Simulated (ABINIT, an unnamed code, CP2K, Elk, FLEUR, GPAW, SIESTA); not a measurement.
## One structure in several programs: SiC (F-43m, 2 atoms in the cell)

Self-consistent single point.

```xyz
2
Lattice="0.0000 2.1800 2.1800 2.1800 0.0000 2.1800 2.1800 2.1800 0.0000" Properties=species:S:1:pos:R:3 pbc="T T T"
Si     0.0000     0.0000     0.0000
C      1.0900     1.0900     1.0900
```

Shared settings, as the unnamed code writes them: kpoints.mp_grid.grid = 10 10 10; scf.occupations.method = fermi_dirac; scf.occupations.width = 0.02 eV. Potentials and cutoffs stand in the table.

```tsv
code	model	gap on the mesh (eV)	cutoff
ABINIT	LDA (PW92), norm-conserving pseudopotentials (PseudoDojo nc-sr-04 LDA standard)	1.330	1116 eV
Elk	LDA (PW92), all-electron FP-LAPW, Elk's shipped species files, APW+lo basis with extra local orbitals	1.317	rgkmax 7.5
SIESTA	LDA PW92, numerical atomic orbitals DZP, PseudoDojo LDA standard norm-conserving potentials (rewritten from UPF to PSML)	1.285	grid 300 Ry
GPAW	LDA (Perdew-Wang 92), GPAW PAW datasets LDA (gpaw-data 1.0.1)	1.314	900 eV
unnamed code	LDA (PW92), default PAW files made with PBE	1.318	default
CP2K	LDA (Pade form), GPW, DZVP-MOLOPT-PBE-GTH basis, GTH-PBE potentials (POTENTIAL_UZH)	1.443	grid 400 Ry
FLEUR	LDA (Perdew-Zunger), all-electron FLAPW (FLEUR), scalar-relativistic valence	1.314	Kmax 4.5 1/bohr
```

Gaps are read on the mesh.

The spread over the programs that give each value: gap on the mesh within 0.158 eV.

SIESTA and CP2K use small atom-centred bases, whose incompleteness enters pressures, forces and empty levels differently from a plane-wave cutoff. Elk and FLEUR treat all electrons, but the usual bases taken here (sphere radii, linearisation, local orbitals, empty states) were not tested for convergence, so the values are no reference for the others. In the pressure, SIESTA (by 1.39) and CP2K (by 6.59) lie more than 1 GPa from the median of the plane-wave programs. In the gap, CP2K (by 0.125) lies more than 0.12 eV from the median of the plane-wave programs.

The starting cell has typed, rounded lattice constants, without a prior relaxation at this level.

Keys are those of the unnamed code.
